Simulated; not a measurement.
A periodic model of amorphous Hf10Si10O31N6: The frame is taken from the quench, at a set temperature of 300 K (mean kinetic temperature of the stretch 328 K), run with the CHGNet potential and a short-range wall. O and N atoms were pushed apart under 1.9 Å during the dynamics, to hinder bonds among them. The volume is set by the preparation, not predicted. It is a model cell: composition and starting density were chosen by hand, and all elements were melted together. The stretch lasted under a few ps.

```xyz
57
Lattice="9.1527 0.0000 0.0000 0.0000 9.1527 0.0000 0.0000 0.0000 9.1527" Properties=species:S:1:pos:R:3 pbc="T T T"
Hf     6.3718     6.0499     0.8882
Hf     8.6696     0.7953     8.3901
Hf     1.2367     3.3655     7.3682
Hf     4.8506     4.0223     3.7924
Hf     3.5469     3.1463     0.6423
Hf     6.0415     1.9806     7.4927
Hf     0.6097     6.6494     8.6053
Hf     5.9691     8.1516     6.5660
Hf     1.6180     2.3371     3.1516
Hf     4.6573     5.1645     7.4177
Si     6.2547     0.8332     3.8330
Si     3.8002     0.7187     5.0706
Si     1.8037     8.9577     6.9991
Si     7.3908     6.3708     3.9627
Si     2.0120     9.0608     0.9093
Si     3.2894     6.3011     5.0761
Si     8.6487     9.0136     2.3946
Si     4.1951     7.9427     2.6974
Si     0.5244     4.5932     1.1656
Si     0.6682     5.1245     5.4378
O      0.3129     8.1724     7.1199
O      4.9206     4.8281     0.3998
O      8.3491     7.3004     2.8817
O      7.1862     0.6219     2.3966
O      6.3991     7.0572     4.9358
O      2.4047     8.3556     8.4678
O      3.0861     2.0548     4.4868
O      3.4004     3.8537     2.5144
O      8.0766     2.6003     7.8228
O      6.9717     0.3520     5.1962
O      6.4566     5.3481     2.9789
O      1.6891     6.2476     4.8655
O      8.4172     5.3882     4.7452
O      5.8248     3.8109     6.7309
O      2.8334     8.1217     1.9527
O      1.0600     3.5262     5.2505
O      5.8635     2.4146     3.8646
O      1.1655     3.3831     0.3060
O      5.1613     2.2059     0.0399
O      1.6649     5.7530     0.8066
O      3.1220     3.8325     7.8561
O      5.3230     7.5826     1.6362
O      0.4033     3.8744     2.5748
O      6.2107     6.5790     8.0611
O      6.8129     0.1100     8.0600
O      3.9456     6.5550     3.6511
O      3.8551     4.6913     5.3747
O      4.0799     6.9385     6.3426
O      0.5214     0.7412     3.2944
O      8.3859     5.3849     0.5622
O      2.5140     8.9109     5.5529
N      1.1959     1.3169     7.3314
N      0.2814     8.7842     0.9091
N      0.5790     5.4335     7.1141
N      4.7024     0.6972     6.4697
N      2.5460     1.4882     1.3904
N      4.7117     0.0852     3.6245
```

Calculation: PBE, scalar-relativistic without spin-orbit coupling (plane waves to 420 eV, PAW). Sampling: the zone centre alone; Fermi-Dirac width 0.02 eV; no spin polarisation.

Task: What static pressure (without the ions' kinetic part) does the frame have on this sampling and cutoff?

Result: 39.1 kbar

Task: Which atoms bear the largest forces, and how large is the r.m.s. force component?

Result: Si14 (3.21 eV/Å along [0.73, -0.28, -0.62]), Si17 (3.17 eV/Å along [-0.28, -0.70, 0.66]), O35 (2.46 eV/Å along [-0.92, -0.15, -0.36]), Si15 (2.44 eV/Å along [0.75, 0.66, 0.07]), O42 (2.39 eV/Å along [0.69, -0.50, -0.52]), N57 (2.16 eV/Å along [-0.35, 0.14, 0.93]), Hf7 (2.15 eV/Å along [-0.43, 0.81, -0.41]), Si19 (2.04 eV/Å along [0.77, -0.37, 0.52]). The r.m.s. component is 0.87 eV/Å.
